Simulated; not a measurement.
# YSi2 (model structure, from the AlB2 type, P6/mmm, No. 191): volume per atom by level of theory

No measured value is used here.

| level (code) | value (Å³/atom) |
|---|---|
| PBE | (withheld) |
| PBEsol | 18.58 |
| PBE-D3(BJ) | 18.44 |

Task: What belongs in the gaps?

Result: 
- PBE, value (Å³/atom): 19.22

The program's density-functional and Hartree–Fock values are scalar-relativistic unless marked +SOC, with PAW data made under PBE.

A model structure was made by putting elements into a prototype or built by hand; it is no filed structure, need not be a known phase, and can be a saddle point held by its symmetry.
